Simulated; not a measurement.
Adsorption energy and surface dipole of H on the 1x1 (111) surface of rock-salt TiN (cut with top plane N), one in a 2x1 cell, started at the site 'hollow N-N-N-Ti-Ti-Ti over N at depth 2.3 Å', worked from the runs' numbers; total energies count from the potentials' own zero.

Host crystal: rock-salt TiN, a metal or without a clear band gap (PBE).

These are PBE (plane waves to 420 eV, PAW) values and carry that method's errors.

Slab: 15 atoms, 6.9 Å thick at the start under the adsorbate (thin: gaps and levels are the slab's own); k 5x10x1, smearing 0.1 eV, dipole-corrected; 6 atoms held, the rest relaxed; held to the start's symmetry, so lower structures may exist; no spin, no spin-orbit, no U, no dispersion correction. At the end it is bonded to N. In PBE it is, or lies within 0.03 eV of, the lowest of the starts that converged.

| quantity | value |
|---|---|
| slab with the adsorbate | -18104.527 eV |
| clean slab, same cell and mesh | -18087.748 eV |
| reference, ½ H2(g) | -15.872 eV |
| area of the cell | 15.62 Å² |
| change of the step from the bottom to the top vacuum level | -2.596 eV |

What is the adsorption energy against this reference?

E(slab + adsorbate) − E(slab) − E(reference) = -0.91 eV, so in this state the adsorbate is more stable than in the reference, at a coverage of 6.40 a nm².

What dipole does adsorption add to the slab along the outward normal (Helmholtz relation, ε₀ = 0.005526 e/(V·Å))?

p = −ε₀·A·ΔV = 0.224 e·Å = 1.08 D; its positive end points to the vacuum, which lowers the vacuum level.
